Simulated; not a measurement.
The reference is ZrN in the rock salt structure (space group Fm-3m, No. 225; a = 4.586 Å; relaxed with 0.1 eV smearing). Axes: x, y, z lie along the cube axes.

Computed with plane-wave PAW DFT at the r2SCAN level (unnamed code 500 eV), scalar-relativistic without spin-orbit coupling.

It is then changed as follows: uniaxial stress, 8 GPa compression along x, with the cell and atoms free to relax against it.

Task: How does this affect the secant Young's modulus along x and mean lateral Poisson ratio?

Result: The secant Young's modulus along x comes out as 560 GPa; the mean lateral Poisson ratio comes out as 0.18.

Load acts through the strain it causes; cell and atoms are relaxed under it. Stability under load was not tested beyond the relaxation. All final runs are without spin polarisation. An odd electron count without spin: ZrN.
